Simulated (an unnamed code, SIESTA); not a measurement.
## One structure in several programs: ZrO2 (P4_2/nmc, 6 atoms in the cell)

Band-structure calculation.

```
ZrO2
1.0
    3.56345     0.00000     0.00000
    0.00000     3.56345     0.00000
    0.00000     0.00000     5.17186
Zr O
2 4
Cartesian
  0.00000   0.00000   0.00000
  1.78172   1.78172   2.58593
  0.00000   1.78172   1.56071
  0.00000   1.78172   4.14664
  1.78172   0.00000   1.02522
  1.78172   0.00000   3.61115
```

Shared settings, as the unnamed code writes them: kpoints.mp_grid.grid = 9 9 7; scf.occupations.method = fixed. Potentials and cutoffs stand in the table.

| code | model | gap along the path (eV) | smallest direct gap (eV) | cutoff |
|---|---|---|---|---|
| SIESTA | GGA PBE, numerical atomic orbitals DZP, PseudoDojo PBE standard norm-conserving potentials (rewritten from UPF to PSML) | 3.91 | 3.98 | grid 400 Ry |
| unnamed code | PBE, default PAW files | 4.16 | 4.27 | default |

The spread over the programs that give each value: gap along the path within 0.25 eV; smallest direct gap within 0.29 eV.

SIESTA uses small atom-centred bases, whose incompleteness enters pressures, forces and empty levels differently from a plane-wave cutoff.

The starting cell comes from a database of computed structures (which also holds hypothetical and non-ambient phases and stackings), without a prior relaxation at this level. Its lattice was rescaled by a random factor within 2.5 % of one.

Left out of this page: Quantum ESPRESSO (not drawn, or without a comparable value).

Keys are those of the unnamed code.
